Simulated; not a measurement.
Consider this model of molten B₂₄O₃₆. The frame is taken from the liquid, at a set temperature of 2200 K (mean kinetic temperature of the stretch 2123 K), run with the CHGNet potential and a short-range wall. O atoms were pushed apart under 1.9 Å during the dynamics, to hinder bonds among them. The volume is set by the preparation, not predicted. It is a model cell: composition and starting density were chosen by hand, and all elements were melted together. The stretch lasted under a few ps.

```yaml
crystal:
  lattice:
    - [9.00301, 0.00000, 0.00000]
    - [0.00000, 9.00301, 0.00000]
    - [0.00000, 0.00000, 9.00301]
  atoms:
    - { symbol: B, position: [0.29125, 0.69215, 0.72766] }
    - { symbol: B, position: [0.28324, 0.08868, 0.89569] }
    - { symbol: B, position: [0.55213, 0.02874, 0.51093] }
    - { symbol: B, position: [0.53169, 0.36335, 0.08218] }
    - { symbol: B, position: [0.98939, 0.59474, 0.25931] }
    - { symbol: B, position: [0.21636, 0.42809, 0.76468] }
    - { symbol: B, position: [0.11076, 0.81914, 0.11245] }
    - { symbol: B, position: [0.05559, 0.35653, 0.59987] }
    - { symbol: B, position: [0.84022, 0.48612, 0.66018] }
    - { symbol: B, position: [0.85776, 0.84659, 0.98279] }
    - { symbol: B, position: [0.35216, 0.21394, 0.42594] }
    - { symbol: B, position: [0.52811, 0.70331, 0.26630] }
    - { symbol: B, position: [0.43499, 0.44628, 0.32644] }
    - { symbol: B, position: [0.84868, 0.76568, 0.72483] }
    - { symbol: B, position: [0.08507, 0.86325, 0.60484] }
    - { symbol: B, position: [0.48478, 0.11331, 0.03868] }
    - { symbol: B, position: [0.73418, 0.19080, 0.40534] }
    - { symbol: B, position: [0.75856, 0.78690, 0.22587] }
    - { symbol: B, position: [0.08967, 0.23134, 0.93008] }
    - { symbol: B, position: [0.71234, 0.41809, 0.91128] }
    - { symbol: B, position: [0.38556, 0.85160, 0.08499] }
    - { symbol: B, position: [0.12273, 0.14399, 0.52915] }
    - { symbol: B, position: [0.93936, 0.37471, 0.08801] }
    - { symbol: B, position: [0.44625, 0.91058, 0.71134] }
    - { symbol: O, position: [0.99633, 0.23345, 0.06036] }
    - { symbol: O, position: [0.17993, 0.80602, 0.68905] }
    - { symbol: O, position: [0.58422, 0.91337, 0.64758] }
    - { symbol: O, position: [0.99740, 0.81730, 0.01565] }
    - { symbol: O, position: [0.20134, 0.22453, 0.43294] }
    - { symbol: O, position: [0.03087, 0.20678, 0.61642] }
    - { symbol: O, position: [0.09735, 0.72031, 0.24265] }
    - { symbol: O, position: [0.12896, 0.08250, 0.88187] }
    - { symbol: O, position: [0.76977, 0.81888, 0.86471] }
    - { symbol: O, position: [0.43874, 0.34027, 0.44757] }
    - { symbol: O, position: [0.63336, 0.80877, 0.31969] }
    - { symbol: O, position: [0.95520, 0.46428, 0.57105] }
    - { symbol: O, position: [0.20190, 0.39014, 0.62870] }
    - { symbol: O, position: [0.82309, 0.44339, 0.02924] }
    - { symbol: O, position: [0.58219, 0.20395, 0.09979] }
    - { symbol: O, position: [0.48183, 0.42487, 0.19570] }
    - { symbol: O, position: [0.33481, 0.16815, 0.01580] }
    - { symbol: O, position: [0.42111, 0.78466, 0.75878] }
    - { symbol: O, position: [0.42726, 0.69865, 0.13620] }
    - { symbol: O, position: [0.99688, 0.45111, 0.20885] }
    - { symbol: O, position: [0.79151, 0.38627, 0.77055] }
    - { symbol: O, position: [0.22826, 0.86973, 0.05987] }
    - { symbol: O, position: [0.51267, 0.94954, 0.07350] }
    - { symbol: O, position: [0.56171, 0.43907, 0.95035] }
    - { symbol: O, position: [0.84408, 0.66675, 0.26693] }
    - { symbol: O, position: [0.47756, 0.59620, 0.36788] }
    - { symbol: O, position: [0.14700, 0.99052, 0.52096] }
    - { symbol: O, position: [0.78921, 0.88260, 0.10347] }
    - { symbol: O, position: [0.70525, 0.08305, 0.51282] }
    - { symbol: O, position: [0.39509, 0.04671, 0.76806] }
    - { symbol: O, position: [0.93056, 0.87571, 0.64557] }
    - { symbol: O, position: [0.43048, 0.07946, 0.45020] }
    - { symbol: O, position: [0.80170, 0.63075, 0.68912] }
    - { symbol: O, position: [0.81049, 0.24935, 0.32323] }
    - { symbol: O, position: [0.28834, 0.56586, 0.79986] }
    - { symbol: O, position: [0.16177, 0.36557, 0.88235] }
```

Calculation: PBE, scalar-relativistic without spin-orbit coupling (plane waves to 420 eV, PAW). Sampling: the zone centre alone; Fermi-Dirac width 0.1 eV; no spin polarisation.

Problem. What static pressure (without the ions' kinetic part) does the frame have on this sampling and cutoff?

Solution. 2.16 GPa

Problem. Which atoms bear the largest forces, and how large is the r.m.s. force component?

Solution. O42 (10.62 eV/Å along [-0.43, -0.88, 0.21]), B17 (10.17 eV/Å along [-0.35, -0.63, 0.69]), O46 (9.62 eV/Å along [0.94, 0.32, -0.11]), O58 (8.69 eV/Å along [0.50, 0.56, -0.66]), B7 (8.15 eV/Å along [-0.66, -0.65, 0.37]), O52 (7.94 eV/Å along [-0.55, 0.04, 0.84]), O26 (7.84 eV/Å along [0.49, -0.82, 0.29]), B13 (7.73 eV/Å along [0.32, 0.44, 0.84]). The r.m.s. component is 2.85 eV/Å.
